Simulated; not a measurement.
# WSi2: H interstitial (started 1.61 Å from the nearest host atom)

Start from a 9-atom supercell of WSi₂ (space group I4/mmm, No. 139; a = 3.212 Å, c = 7.804 Å) at its relaxed geometry.

Now apply this change: a neutral H interstitial (started 1.61 Å from the nearest host atom), atoms relaxed at fixed cell, starting from a slightly rattled geometry.

Computed with r2SCAN, without spin-orbit coupling. Settings: 9×9×9 k-points, 0.05 eV Fermi–Dirac smearing.

The largest displacement of a host atom from its site in the perfect cell comes out as 0.14 Å and the final site of the added atom comes out as 2 W at 1.84 Å (bent).

Cost of the whole job for the changed cell (relaxation, final SCF and bands): roughly 30 core-minutes.

In so small a cell the defect repeats every few ångströms: this is an ordered compound, not a dilute defect. All final runs are without spin polarisation. The defect cell is not spin-polarised.
